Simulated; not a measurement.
Response to strain in ZnCu2SnS4

Take ZnCu2SnS4 (space group I-4, No. 82; a = 5.3175 Å, c = 10.6431 Å) as the base.

Strains are applied to the cell and any free atomic positions relax.

The values are results of LDA (PAW, no spin-orbit coupling), not measurements.

Notes on the quantities. pressure: mean of the normal stresses, compression positive; energy relative to the base: free energy F.

| change | shortest interatomic distance | pressure | energy relative to the base |
|---|---|---|---|
| base | 2.245 Å | 0.0 GPa | 0 meV/atom |
| isotropic strain +1.50 % | 2.280 Å | -3.5 GPa | +9.9 meV/atom |
| isotropic strain +2.25 % | 2.298 Å | -5.0 GPa | +22 meV/atom |
| isotropic strain +3.00 % | 2.316 Å | -6.3 GPa | +37 meV/atom |

Whether these cells are dynamically stable was not tested. The final runs are not spin-polarised.
